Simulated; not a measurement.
Response to strain in YN

Start from YN in the rock salt structure (space group Fm-3m, No. 225; a = 4.896 Å).

Strains are applied to the cell and any free atomic positions relax.

Computed with r2SCAN, no spin-orbit coupling.

Notes on the quantities. energy relative to the base: free energy F.

| isotropic strain (%) | energy relative to the base (meV/atom) |
|---|---|
| 0 | 0.0 |
| 0.5 | 1.7 |
| 1 | 6.8 |
| 1.5 | ? |
| 2 | 26.2 |
| 2.5 | 40.4 |
| 3 | 57.2 |

Q: Fit ΔE = Aε² + Bε³ (ε in %) to the rows shown and predict the withheld row.

A: Least squares on the printed values gives A = 6.97 and B = -0.20 meV/atom (largest residual 0.0 meV/atom); this predicts 15.0 meV/atom, and the run gives 15.0 meV/atom, in agreement.

Stability against distortions was not tested.
